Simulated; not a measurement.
The reference is Na2CO3 (space group P6_3/mmc, No. 194; a = 5.276 Å, c = 6.355 Å; a cell from a computed database, its experimental status unchecked).

Calculations: PBE/PAW, no spin-orbit coupling.

One change was made to it. Results:

The lattice parameter a shrinks by 0.0533 Å to 5.222 Å; the valence-band top at Γ (three highest levels, from the VBM) goes from 0.00, -0.10, -1.70 eV to 0.00, -0.13, -1.74 eV.

### Question
What was done to the base?
A) pressure 75 GPa
B) pressure 15 GPa
C) pressure −1 GPa
D) pressure 3 GPa
E) pressure 7 GPa

### Answer
D, pressure 3 GPa. For comparison, the valence-band top at Γ in the other runs: pressure −1 GPa gives 0.00, -0.08, -1.69 eV; pressure 7 GPa gives 0.00, -0.18, -1.78 eV; pressure 75 GPa gives 0.00, -0.82, -2.04 eV; pressure 15 GPa gives 0.00, -0.27, -1.84 eV.

From pressure 75 GPa on, the axis ratios lie over 15 % from the base's, so the cell there is far from its starting form. The levels and masses belong to the bands next to the band gap. Load acts through the strain it causes; cell and atoms are relaxed under it. No phonon test of stability was made. No other phases were tried under pressure.
